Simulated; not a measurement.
Base system: ScAl3 in the Cu3Au type structure (space group Pm-3m, No. 221; a = 4.107 Å; relaxed with 0.1 eV smearing). Axes: x, y, z lie along the cube axes.

Calculations: DFT with PBE, PAW potentials and a 420 eV plane-wave cutoff, no SOC, earlier PAW set.

The change: a pure shear with ε_xy = ε_yx = 0.0392; the atoms relax in the strained cell.

Problem. Predict the stress tensor and what it implies for the stiffness.

Solution. Stress of the strained cell less that of the base (GPa, compression positive):
```
    1.2    -5.5     0.0
   -5.5     1.2     0.0
    0.0     0.0    -0.1
```

Then −Δσ/γ with γ = 2ε = 0.0784 gives secant stiffness values (nonlinear terms included at this strain): C66 ≈ 71 GPa.

As a check, the harmonic strain energy −½ V₀ Δσ:ε is 23 meV/atom; the computed energy rise is 24 meV/atom.

Stability against distortions was not tested. The final runs are not spin-polarised.
